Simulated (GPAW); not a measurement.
GPAW 25.7.0, DFT, PBE, plane waves, PAW datasets of gpaw-data 1.0.1: wurtzite AlN, atoms displaced, 4 atoms. Basis and mesh were picked for this test and aren't claimed converged.

```python
from ase import Atoms
from ase.parallel import parprint
from gpaw import GPAW

atoms = Atoms(
    'Al2N2',
    cell=
    [[3.1120000, 0.0000000, 0.0000000],
     [-1.5560000, 2.6950710, 0.0000000],
     [0.0000000, 0.0000000, 4.9820000]],
    scaled_positions=
    [[0.0075130, 0.0062700, 0.9943500],
     [0.3417480, 0.6694200, 0.4925760],
     [0.3406950, 0.6690660, 0.1098540],
     [0.9963690, 0.0052240, 0.6157250]],
    pbc=True)
atoms.calc = GPAW(
    mode={'name': 'pw', 'ecut': 500},
    xc='PBE',
    kpts={'size': [8, 8, 4], 'gamma': True},
    occupations={'name': 'fermi-dirac', 'width': 0.001},
    convergence={'density': 1e-05},
    maxiter=150,
    parallel={'kpt': 2, 'band': 1, 'domain': 4, 'sl_auto': False, 'augment_grids': True},
    txt='-')
parprint('free energy', atoms.get_potential_energy(force_consistent=True))
parprint('forces', atoms.get_forces().tolist())
```

```bash
OMP_NUM_THREADS=1 mpirun -np 8 gpaw python run.py
```

The program reports k-points after symmetry: 132, bands: 14, electrons: 16, plane waves: 1087, coarse grid: 18*18*27, symmetry operations: 1.

Hardware: AMD EPYC (Zen 5), 96 cores on 1 socket, no SMT, 12 L3 cache groups; 94 cores' worth of CPU time may be used.

On 8 ranks this takes 7.1 s. Each time is the median wall time of two to five repeats, run one at a time on the otherwise empty machine; start-up is included. Processes are pinned to neighbouring cores unless said otherwise. Build: conda-forge: Open MPI, OpenMP, OpenBLAS, FFTW, ScaLAPACK, ELPA. Other compilers and libraries give other times. Scratch files lie in a memory file system.

Problem. Speed this job up; the result has to stay within 1.0 meV/atom in energy, 10 meV/Å in forces (largest component). Keep to 8 cores.

Solution. This is not unique; one that fits is going from parallel.kpt = 2, parallel.domain = 4 to parallel.kpt = 8, parallel.domain = 1, the fastest among the values tried that keep the result.

```diff
-    parallel={'kpt': 2, 'band': 1, 'domain': 4, 'sl_auto': False, 'augment_grids': True},
+    parallel={'kpt': 8, 'band': 1, 'domain': 1, 'sl_auto': False, 'augment_grids': True},
```

Time: 7.1 s to 5.4 s (1.3× as fast). The largest move is in the band solver (Davidson, Orthonormalize): 4.3 s to 2.4 s. Applying H to the orbitals goes from 2.6 s to 1.6 s, most of the change. What the program resolved moves too: groups over k-points from 2 to 8, domains from 1 x 2 x 2 to 1 x 1 x 1. These two results differ by: energy under 0.001 meV/atom, forces (largest component) under 0.001 meV/Å. Others tried: parallel.kpt = 4, parallel.domain = 2 (6.0 s); parallel.kpt = 4, parallel.band = 2, parallel.domain = 1 (6.5 s); parallel.kpt = 2, parallel.band = 4, parallel.domain = 1 (8.9 s); parallel.kpt = 1, parallel.band = 2, parallel.domain = 4 (9.8 s); parallel.kpt = 1, parallel.band = 8, parallel.domain = 1 (13 s).
